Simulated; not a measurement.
A computed series for KMgF3: response to strain

Base system: KMgF3 in the cubic perovskite structure (space group Pm-3m, No. 221).

```yaml
crystal:
  lattice:
    - [3.99133, 0.00000, 0.00000]
    - [0.00000, 3.99133, 0.00000]
    - [0.00000, 0.00000, 3.99133]
  atoms:
    - { symbol: K, position: [0.00000, 0.00000, 0.00000] }
    - { symbol: Mg, position: [0.50000, 0.50000, 0.50000] }
    - { symbol: F, position: [0.50000, 0.00000, 0.50000] }
    - { symbol: F, position: [0.00000, 0.50000, 0.50000] }
    - { symbol: F, position: [0.50000, 0.50000, 0.00000] }
```

Cartesian axes are those of the cell as printed.

Strains are applied to the cell and any free atomic positions relax; under biaxial strain the out-of-plane vector relaxes too.

Calculations: PBEsol (plane waves to 420 eV, PAW, no SOC).

Notes on the quantities. pressure: mean of the normal stresses, compression positive.

```json
[
 {"variant": "base", "pressure": "0.01 GPa", "out-of-plane strain": "–"},
 {"variant": "biaxial strain +1.20 %, plane normal [001], relaxed out of plane", "pressure": "-1.16 GPa", "out-of-plane strain": "-0.65 %"},
 {"variant": "biaxial strain +1.80 %, plane normal [001], relaxed out of plane", "pressure": "?", "out-of-plane strain": "-0.96 %"},
 {"variant": "biaxial strain +2.40 %, plane normal [001], relaxed out of plane", "pressure": "?", "out-of-plane strain": "-1.27 %"},
 {"variant": "biaxial strain +3.00 %, plane normal [001], relaxed out of plane", "pressure": "-2.63 GPa", "out-of-plane strain": "?"}
]
```

### Question
What belongs in the blanks?

### Answer

- biaxial strain +1.80 %, plane normal [001], relaxed out of plane, pressure: -1.69 GPa
- biaxial strain +2.40 %, plane normal [001], relaxed out of plane, pressure: -2.18 GPa
- biaxial strain +3.00 %, plane normal [001], relaxed out of plane, out-of-plane strain: -1.56 %

Whether these cells are dynamically stable was not tested.

The program is a quantum-chemistry and plane-wave code.
